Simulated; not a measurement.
# ZrSiO4, pressure series

Start from ZrSiO₄ (space group I4_1/amd, No. 141; a = 6.623 Å, c = 5.989 Å).

Cell and atoms are relaxed at each pressure.

Level of theory: DFT with r2SCAN, PAW potentials and a 500 eV plane-wave cutoff, without spin-orbit coupling, earlier PAW set.

| variant | band gap | lattice parameter a | smallest direct gap | gap character |
|---|---|---|---|---|
| base | 5.25 eV | 12.516 bohr | 5.46 eV | indirect, Γ → P–N (33 % along) |
| pressure −1 GPa | 5.22 eV | 12.538 bohr | 5.43 eV | indirect, Γ → P–N (33 % along) |
| pressure 4.2 GPa | 5.36 eV | 12.428 bohr | 5.60 eV | indirect, Γ → P–N (33 % along) |
| pressure 9 GPa | 5.48 eV | 12.340 bohr | 5.75 eV | indirect, Γ → P–N (33 % along) |
| pressure 18 GPa | 5.68 eV | 12.197 bohr | 5.98 eV | indirect, Γ → P–N (33 % along) |
| pressure 60 GPa | 6.31 eV | 11.736 bohr | 6.65 eV | indirect, N → P–N (25 % along) |

Load acts through the strain it causes; cell and atoms are relaxed under it. No phonon test of stability was made. No other phases were tried under pressure.
